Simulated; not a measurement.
Cell and atoms of amorphous indium oxide (In24O35):

```
In24O35
1.0
    9.93010    -0.04137     0.12113
   -0.04137     9.53131     0.35971
    0.12113     0.35971     9.35246
In O
24 35
Direct
  0.15152   0.88317   0.92190
  0.73157   0.65506   0.28680
  0.15042   0.22156   0.33400
  0.62913   0.58799   0.96708
  0.27647   0.92289   0.51544
  0.00414   0.17301   0.97913
  0.68188   0.53776   0.61666
  0.29474   0.41980   0.00705
  0.02701   0.57467   0.13616
  0.40029   0.05992   0.11668
  0.50331   0.22195   0.53677
  0.19515   0.25976   0.70218
  0.65109   0.26453   0.89091
  0.98013   0.50533   0.81806
  0.98798   0.52333   0.47198
  0.86067   0.16163   0.59624
  0.77402   0.30239   0.25930
  0.62074   0.93549   0.42635
  0.51090   0.88761   0.82496
  0.95041   0.93091   0.32149
  0.77280   0.96486   0.02101
  0.91085   0.83936   0.72567
  0.36307   0.59081   0.63816
  0.36747   0.72109   0.23510
  0.92954   0.17833   0.36369
  0.78282   0.45333   0.43431
  0.19392   0.12395   0.88463
  0.79633   0.19901   0.05486
  0.05873   0.38753   0.00122
  0.61593   0.16651   0.35812
  0.28580   0.19205   0.51837
  0.14827   0.99603   0.35302
  0.49451   0.67168   0.78525
  0.99873   0.33543   0.64954
  0.55472   0.65504   0.16207
  0.74907   0.89216   0.24038
  0.49354   0.43348   0.58339
  0.28863   0.23571   0.15589
  0.50520   0.39585   0.97581
  0.89771   0.05346   0.81165
  0.71712   0.80713   0.88118
  0.75390   0.46741   0.82569
  0.13603   0.87801   0.69551
  0.80292   0.50812   0.13407
  0.95547   0.69921   0.30918
  0.10129   0.43480   0.31927
  0.47361   0.98055   0.61040
  0.23030   0.46305   0.77640
  0.56731   0.05702   0.96280
  0.24278   0.60607   0.10531
  0.00885   0.70080   0.92479
  0.62988   0.71234   0.47636
  0.42933   0.92542   0.30497
  0.83153   0.94762   0.53264
  0.28588   0.70374   0.46087
  0.99599   0.96461   0.08197
  0.91075   0.63510   0.64000
  0.67072   0.21688   0.67574
  0.34710   0.87871   0.00426
```

These are PBE, scalar-relativistic without spin-orbit coupling (plane waves to 420 eV, PAW) values and carry that method's errors. Neutral PBE cell, which sets geometry, pressure and energy: sampling: a 2×2×2 Γ-centred mesh; Fermi-Dirac width 0.02 eV; no spin polarisation. The usual formal charges leave 2 electrons over, so the level spacing at the Fermi energy parts defect or band states and needn't be the band gap.

A CHGNet melt-quench gave the starting glass, which DFT then relaxed. O atoms were pushed apart under 1.9 Å during the dynamics, to hinder bonds among them. The hot cell started wider than the set density and was brought back towards it in steps. It is the lowest in DFT energy of 2 quenches. It is a model cell: composition and starting density were chosen by hand, and all elements were melted together. No dispersion term was used. Its density started from a set value of 6.23 and ended at 6.23 g/cm³. The quench (nominally 180 K/ps over its main leg) was far faster than any real one, so the model tends to hold more defects than a real film. One small periodic cell is one sample of the glass; other quenches scatter about these values. The volume was held where the preparation left it and the shape relaxed.

Question: Give the pressure, the energy against reference phases and the spacing of the highest filled and lowest empty levels.

Answer: 
The pressure on a 2×2×2 Γ-centred mesh is -1.67 GPa. The largest force and stress component on that mesh (the relaxation ran on the zone centre alone) is 0.11 eV/Å and 1.8 GPa and the energy relative to bixbyite In2O3 + tetragonal indium (lowest mix at this level among the phases computed, not always the ambient ones) is 0.148 eV/atom. The level spacing at the Fermi energy on a 2×2×2 Γ-centred mesh (PBE) is within the smearing (under twice its width).

Question: At PBE and the zone centre, how localised are the states just below and above the Fermi level (participation number: the atoms over which a state spreads)?

Answer: The highest filled state is spread over 52.1 atoms' worth, largest on O46, with weights by element (charge in smoothed Voronoi cells) O 0.57, In 0.43. The lowest empty state is spread over 35.2 atoms' worth, largest on In19, with weights by element (charge in smoothed Voronoi cells) O 0.62, In 0.38.

The spare electrons fill defect levels or the bottom of the conduction band, and the levels at the Fermi energy are partly filled.

Neighbours within In-In 3.12 Å, In-O 2.70 Å, O-O 1.58 Å count as bonded. Two cations that share two anions don't count as bonded, nor two that share one unless they lie closer than In-In 3.04 Å.
